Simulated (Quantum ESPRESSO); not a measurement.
Input and output of a self-consistent single point for FeS₂ (Pnnm, 6 atoms in the cell) (Quantum ESPRESSO).

Computed with PBE, PSlibrary ultrasoft (PBE) pseudopotentials (plane waves; Quantum ESPRESSO 7.5).

The change in words: lattice scaled by 0.98. Reference geometry:
```
CELL_PARAMETERS angstrom
      4.50572     0.00000     0.00000
      0.00000     5.49421     0.00000
      0.00000     0.00000     3.43884
ATOMIC_POSITIONS crystal
  Fe 0.50000 0.50000 0.50000
  Fe 0.00000 0.00000 0.00000
  S  0.29959 0.87818 0.50000
  S  0.70041 0.12182 0.50000
  S  0.79959 0.62182 0.00000
  S  0.20041 0.37818 0.00000
```

Reference input (self-consistent single point, DFT, PBE, plane waves, PSlibrary ultrasoft (PBE) pseudopotentials): ecutwfc = 55 Ry; ecutrho = 330 Ry; occupations = fixed; potentials = {Fe: Fe.pbe-n-rrkjus_psl.1.0.0.UPF, S: S.pbe-n-rrkjus_psl.1.0.0.UPF}; K_POINTS = automatic 4 3 5 0 0 0; nbnd = 22; conv_thr = 1e-09 Ry; mixing_beta = 0.3. This run's input differs from it in these lines:

```diff
@@ -10,5 +10,5 @@
    ibrav = 8,
-   celldm(1) = 8.51458435,
-   celldm(2) = 1.2193838327,
-   celldm(3) = 0.7632149683,
+   celldm(1) = 8.34429357,
+   celldm(2) = 1.2193837318,
+   celldm(3) = 0.7632148220,
    nat = 6,
```

The program printed (abridged):

```
     Self-consistent Calculation

     iteration #  1     ecut=    55.00 Ry     beta= 0.30

     Threshold (ethr) on eigenvalues was too large:
     Diagonalizing with lowered threshold

     total energy              =    -206.40173819 Ry
     estimated scf accuracy    <       0.27968248 Ry

     iteration #  2     ecut=    55.00 Ry     beta= 0.30

     total energy              =    -206.43005687 Ry
     estimated scf accuracy    <       0.30321997 Ry

     iteration #  3     ecut=    55.00 Ry     beta= 0.30

     total energy              =    -206.43129945 Ry
     estimated scf accuracy    <       0.06057249 Ry

   [... 24 blocks of this kind left out ...]

     iteration # 28     ecut=    55.00 Ry     beta= 0.30

     total energy              =    -206.44833358 Ry
     estimated scf accuracy    <          2.5E-09 Ry

     iteration # 29     ecut=    55.00 Ry     beta= 0.30
     End of self-consistent calculation

     highest occupied, lowest unoccupied level (ev):    11.3022   12.3772

!    total energy              =    -206.44833358 Ry
     estimated scf accuracy    <          3.0E-11 Ry

     convergence has been achieved in  29 iterations

     Forces acting on atoms (cartesian axes, Ry/au):

     atom    1 type  1   force =     0.00000000    0.00000000    0.00000000
     atom    2 type  1   force =     0.00000000    0.00000000    0.00000000
     atom    3 type  2   force =    -0.01187570   -0.00725514    0.00000000
     atom    4 type  2   force =     0.01187570    0.00725514   -0.00000000
     atom    5 type  2   force =    -0.01187570    0.00725514    0.00000000
     atom    6 type  2   force =     0.01187570   -0.00725514    0.00000000

     Total force =     0.027833     Total SCF correction =     0.000003

          total   stress  (Ry/bohr**3)                   (kbar)     P=       26.48
   0.00019384   0.00000000   0.00000000           28.52        0.00        0.00
   0.00000000   0.00020008   0.00000000            0.00       29.43        0.00
   0.00000000   0.00000000   0.00014609            0.00        0.00       21.49

   JOB DONE.
```

The run converged in 29 iterations. Against the reference run the free energy goes down by 9.7 meV/atom, the pressure goes from -6.04 to 2.65 GPa, the largest force hardly changes (0.363 to 0.358 eV/Å) and the gap on the mesh goes from 0.915 to 1.075 eV.

The starting cell comes from a database of computed structures (which also holds hypothetical and non-ambient phases and stackings), without a prior relaxation at this level. Its lattice was rescaled by a random factor within 2.5 % of one. For this run, on top of that: lattice scaled by 0.98.

Cost on one core of a shared machine: roughly 80 s.
